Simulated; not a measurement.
# BN: response to strain

Start from BN in the h-BN type structure (space group P6_3/mmc, No. 194; layered, stacked along the Cartesian z axis).

```
CELL_PARAMETERS angstrom
      2.50580     0.00000     0.00000
     -1.25290     2.17009     0.00000
      0.00000     0.00000     6.61621
ATOMIC_POSITIONS crystal
  B  0.33333 0.66667 0.25000
  B  0.66667 0.33333 0.75000
  N  0.33333 0.66667 0.75000
  N  0.66667 0.33333 0.25000
```

Cartesian axes are those of the cell as printed.

Strains are applied to the cell and any free atomic positions relax; under biaxial strain the out-of-plane vector relaxes too; under stress the whole cell relaxes.

The values are results of PBE-D3(BJ), PAW, 420 eV (no spin-orbit coupling), earlier PAW set, not measurements.

```tsv
case	smallest direct gap	gap character	volume per atom
base	4.64 eV	indirect, k = (0.267, 1/3, 0) in the run's primitive reciprocal basis → M	8.99 Å³
biaxial strain −1.11 %, plane normal [001], relaxed out of plane	4.72 eV	indirect, K–Γ (9 % along) → M	8.78 Å³
biaxial strain +4.03 %, plane normal [001], relaxed out of plane	4.33 eV	indirect, K–Γ (10 % along) → M	9.76 Å³
uniaxial strain ε_yy = −5.33 %	4.68 eV	indirect, Y–C₀ (80 % along) → S	8.52 Å³
tensor shear ε_xz = −0.67 %	4.61 eV	indirect, k = (0.267, 1/3, 0) in the run's primitive reciprocal basis → V₂	8.99 Å³
uniaxial stress, 5 GPa compression along x	4.65 eV	indirect, k = (0.400, 0.267, 0) in the run's primitive reciprocal basis → Y	8.95 Å³
```

Stability under load was not tested beyond the relaxation. k-point labels follow each cell's own Brillouin zone.
